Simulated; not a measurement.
Consider this model of amorphous zirconia (Zr$_{16}$O$_{32}$).

```xyz
48
Lattice="8.4912 0.0000 0.0000 0.0000 8.4912 0.0000 0.0000 0.0000 8.4912" Properties=species:S:1:pos:R:3 pbc="T T T"
Zr     1.5372     3.1197     0.0915
Zr     6.6046     4.2881     0.9606
Zr     6.8056     1.3678     2.3107
Zr     2.3027     8.3910     6.7538
Zr     5.1640     8.3802     4.9429
Zr     8.3397     2.2169     5.8042
Zr     0.3494     7.8458     3.7155
Zr     2.7619     5.3336     5.4292
Zr     0.2338     4.0421     3.2893
Zr     5.1157     6.6847     7.7800
Zr     5.0830     2.4902     6.9196
Zr     0.5115     6.9060     0.6906
Zr     3.8619     0.9252     1.0099
Zr     3.3646     5.9964     1.8015
Zr     3.9398     2.9390     3.6712
Zr     7.8443     5.4977     6.3588
O      3.2331     6.2244     7.2337
O      6.5146     1.3538     5.9175
O      2.2523     8.2569     0.3076
O      1.8060     7.1678     2.4953
O      5.8903     3.3568     2.7156
O      6.8164     8.1631     3.7420
O      1.7290     5.0519     0.9769
O      4.6941     7.4795     1.2164
O      6.7654     3.7454     7.3632
O      3.2710     2.2553     7.9173
O      3.3412     7.3595     5.0004
O      7.5838     4.0086     4.9424
O      4.7163     4.9478     0.5498
O      1.0313     4.1854     6.8678
O      4.5071     0.0926     7.2166
O      0.6454     6.0219     4.6690
O      4.7852     1.0059     2.9699
O      8.2848     3.0099     1.3287
O      0.6900     7.0298     7.1134
O      3.9544     1.5898     5.2664
O      1.0555     0.5125     5.1830
O      0.7710     1.5591     7.4719
O      7.8477     5.5356     2.1697
O      1.9355     3.6056     4.3329
O      8.1528     8.4434     1.6263
O      5.7041     1.8400     0.4977
O      3.7823     5.1097     3.4690
O      2.7904     2.4545     1.9609
O      7.1331     6.0956     8.3325
O      6.1289     6.6990     5.9594
O      4.2923     4.0297     5.7570
O      8.2363     1.9711     3.6491
```

Calculation: PBE, scalar-relativistic without spin-orbit coupling (plane waves to 420 eV, PAW).

It comes from a melt-quench run on a machine-learned potential (CHGNet), relaxed afterwards by DFT. O atoms were pushed apart under 1.9 Å during the dynamics, to hinder bonds among them. It is the lowest in DFT energy of 2 quenches. It is a model cell: composition and starting density were chosen by hand, and all elements were melted together. No dispersion term was used. Its density started from a set value of 4.99 and ended at 5.35 g/cm³. The simulated quench (nominally 480 K/ps over its main leg) is rapid and tends to freeze in more defects than a deposited or slowly cooled glass has. Values belong to this one cell and scatter from quench to quench. The volume was free in the relaxation, at fixed shape. Stress components on the final sampling reach 3.7 GPa.

Neighbours within Zr-Zr 3.41 Å, Zr-O 2.72 Å, O-O 1.58 Å count as bonded. Two cations that share two anions don't count as bonded, nor two that share one unless they lie closer than Zr-Zr 3.32 Å.

**Question.** Give the coordination numbers, mean bond lengths and angles.

**Answer.** 
- Mean coordination of Zr by anions: 6.62 (1 with 5, 4 with 6, 11 with 7)
- Mean coordination of O: 3.31 (23 with 3, 8 with 4, 1 with 5)
- Mean Zr-O bond: 2.183 Å (spread 0.148 Å, 106 counted)
- Bond angle at Zr: mean 101.6°, spread 29.3°
- Bond angle at O: mean 111.7°, spread 20.1°

**Question.** Which atoms depart from the most common coordination of their element?

**Answer.** Zr1 has 6 (O26 2.05 Å, O38 2.06 Å, O30 2.08 Å, O23 2.13 Å, O34 2.14 Å, O44 2.35 Å); Zr7 has 6 (O37 2.00 Å, O20 2.02 Å, O22 2.05 Å, O32 2.08 Å, O41 2.28 Å, O48 2.69 Å); Zr9 has 6 (O28 2.01 Å, O40 2.04 Å, O39 2.06 Å, O48 2.16 Å, O34 2.26 Å, O32 2.45 Å); Zr10 has 6 (O17 2.01 Å, O31 2.07 Å, O46 2.08 Å, O24 2.13 Å, O45 2.17 Å, O29 2.18 Å); Zr14 has 5 (O43 1.93 Å, O23 2.06 Å, O20 2.07 Å, O24 2.08 Å, O29 2.12 Å); O25 has 4 (Zr11 2.15 Å, Zr2 2.16 Å, Zr16 2.29 Å, Zr6 2.69 Å); O30 has 4 (Zr1 2.08 Å, Zr16 2.19 Å, Zr8 2.53 Å, Zr6 2.53 Å); O31 has 5 (Zr10 2.07 Å, Zr4 2.26 Å, Zr5 2.38 Å, Zr11 2.48 Å, Zr13 2.52 Å); O32 has 4 (Zr7 2.08 Å, Zr16 2.19 Å, Zr8 2.35 Å, Zr9 2.45 Å); O33 has 4 (Zr3 2.16 Å, Zr13 2.17 Å, Zr15 2.22 Å, Zr5 2.30 Å); O34 has 4 (Zr1 2.14 Å, Zr2 2.14 Å, Zr9 2.26 Å, Zr3 2.42 Å); O42 has 4 (Zr13 2.12 Å, Zr3 2.17 Å, Zr11 2.26 Å, Zr2 2.65 Å); O45 has 4 (Zr10 2.17 Å, Zr16 2.18 Å, Zr2 2.19 Å, Zr12 2.21 Å); O48 has 4 (Zr3 2.05 Å, Zr9 2.16 Å, Zr6 2.17 Å, Zr7 2.69 Å).

**Question.** List the pairs of like atoms that count as bonded by the rules above.

**Answer.** There are none by these rules.

**Question.** What Bader charges do the atoms carry, from a run on one k-point at (1/4, 1/4, 1/4)?

**Answer.** Means (range): Zr +2.56 e (+2.52 to +2.59), O -1.28 e (-1.32 to -1.22).
| atom | charge (e) |
|---|---|
| Zr1 | +2.59 |
| Zr2 | +2.53 |
| Zr3 | +2.56 |
| Zr4 | +2.57 |
| Zr5 | +2.58 |
| Zr6 | +2.55 |
| Zr7 | +2.55 |
| Zr8 | +2.58 |
| Zr9 | +2.52 |
| Zr10 | +2.52 |
| Zr11 | +2.58 |
| Zr12 | +2.56 |
| Zr13 | +2.54 |
| Zr14 | +2.52 |
| Zr15 | +2.58 |
| Zr16 | +2.58 |
| O17 | -1.24 |
| O18 | -1.26 |
| O19 | -1.27 |
| O20 | -1.27 |
| O21 | -1.29 |
| O22 | -1.25 |
| O23 | -1.31 |
| O24 | -1.29 |
| O25 | -1.31 |
| O26 | -1.29 |
| O27 | -1.28 |
| O28 | -1.22 |
| O29 | -1.30 |
| O30 | -1.31 |
| O31 | -1.30 |
| O32 | -1.32 |
| O33 | -1.30 |
| O34 | -1.32 |
| O35 | -1.26 |
| O36 | -1.26 |
| O37 | -1.25 |
| O38 | -1.25 |
| O39 | -1.27 |
| O40 | -1.28 |
| O41 | -1.25 |
| O42 | -1.30 |
| O43 | -1.25 |
| O44 | -1.29 |
| O45 | -1.32 |
| O46 | -1.29 |
| O47 | -1.25 |
| O48 | -1.26 |
